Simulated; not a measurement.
Ta: biaxial strain −2.50 %, plane normal [111], relaxed out of plane

Base system: Ta in the bcc (W type) structure (space group Im-3m, No. 229; a = 3.3061 Å; relaxed with 0.1 eV smearing). Axes: x, y, z lie along the cube axes.

It is then changed as follows: biaxial strain −2.50 %, plane normal [111], relaxed out of plane (Cartesian); in-plane vectors clamped, the third vector and the atoms free.

The values are results of r2SCAN (PAW, no SOC), not measurements. Γ-centred 28×28×28 mesh, Fermi–Dirac width 0.1 eV.

```json
[
 {"quantity": "volume per atom", "base": "18.07 Å³", "changed": "17.63 Å³", "shift": "-0.44 Å³"},
 {"quantity": "shortest interatomic distance", "base": "5.411 bohr", "changed": "5.307 bohr", "shift": "-0.104 bohr"},
 {"quantity": "energy relative to the base (free energy F)", "base": "0 meV/atom", "changed": "+22 meV/atom", "shift": "+22 meV/atom"},
 {"quantity": "pressure (mean of the normal stresses, compression positive)", "base": "0.0 GPa", "changed": "5.4 GPa", "shift": "+5.4 GPa"},
 {"quantity": "band gap", "base": "zero", "changed": "zero", "shift": "–"},
 {"quantity": "out-of-plane strain", "base": "–", "changed": "+2.62 %", "shift": "–"},
 {"quantity": "ratio −ε⊥/ε∥", "base": "–", "changed": "1.05", "shift": "–"},
 {"quantity": "mean in-plane stress (compression positive)", "base": "–", "changed": "+8.1 GPa", "shift": "–"}
]
```

No phonon test of stability was made. The final runs are not spin-polarised.
